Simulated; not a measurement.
# What 6 layers does to hypothetical fluorite TaGe2

Base system: TaGe₂ in the fluorite structure (space group Fm-3m, No. 225; a = 6.2739 Å; a hypothetical phase, not in the database extracts checked). Axes: x, y, z lie along the cube axes.

Modification: a free-standing slab of 6 layers (18 atoms, 3 a layer) is cut normal to [111], with 15 Å of vacuum and the in-plane cell held at bulk.

Method: PBE, no spin-orbit coupling. Γ-centred 12×12×1 mesh, Fermi–Dirac width 0.05 eV, for the changed cell.

```csv
quantity,base,changed,shift
layer's space group (with vacuum),–,P-3m1 (No. 164),–
shortest interatomic distance,271.7 pm,257.5 pm,-14.2 pm
band gap,zero,zero,–
change of the spacing d12 from its bulk value of 0.906 Å,–,-28.3 %,–
change of the spacing d23 from its bulk value of 0.906 Å,–,+55.5 %,–
```

d12 and d23 are spacings between single atomic planes, counted from the surface. The slab does not keep the fluorite stacking: atoms move by up to 0.96 Å, and the Ta planes of the four inner layers pass through a neighbouring Ge plane. The shifts therefore describe a rebuilt film, not a surface relaxation of fluorite.

Final structure (z along the slab normal):

```yaml
crystal:
  lattice:
    - [4.43629, 0.00000, 0.00000]
    - [2.21815, 3.84194, 0.00000]
    - [0.00000, 0.00000, 34.92219]
  atoms:
    - { symbol: Ge, position: [0.66667, 0.16667, 0.23210] }
    - { symbol: Ta, position: [0.33333, 0.83333, 0.25069] }
    - { symbol: Ge, position: [0.00000, 0.50000, 0.29100] }
    - { symbol: Ge, position: [0.33333, 0.83333, 0.32595] }
    - { symbol: Ta, position: [0.00000, 0.50000, 0.37185] }
    - { symbol: Ge, position: [0.66667, 0.16667, 0.36426] }
    - { symbol: Ge, position: [0.00000, 0.50000, 0.44696] }
    - { symbol: Ta, position: [0.66667, 0.16667, 0.43846] }
    - { symbol: Ge, position: [0.33333, 0.83333, 0.48286] }
    - { symbol: Ge, position: [0.66667, 0.16667, 0.51714] }
    - { symbol: Ta, position: [0.33333, 0.83333, 0.56154] }
    - { symbol: Ge, position: [0.00000, 0.50000, 0.55304] }
    - { symbol: Ge, position: [0.33333, 0.83333, 0.63574] }
    - { symbol: Ta, position: [0.00000, 0.50000, 0.62815] }
    - { symbol: Ge, position: [0.66667, 0.16667, 0.67405] }
    - { symbol: Ge, position: [0.00000, 0.50000, 0.70900] }
    - { symbol: Ta, position: [0.66667, 0.16667, 0.74931] }
    - { symbol: Ge, position: [0.33333, 0.83333, 0.76790] }
```

Cost of the whole job for the changed cell (relaxation, final SCF and bands): roughly 9 core-minutes.

Whether these cells are dynamically stable was not tested. All final runs are without spin polarisation. An odd electron count without spin: TaGe2. TaGe2 has a high density of states at the Fermi level and may be magnetic at this level.
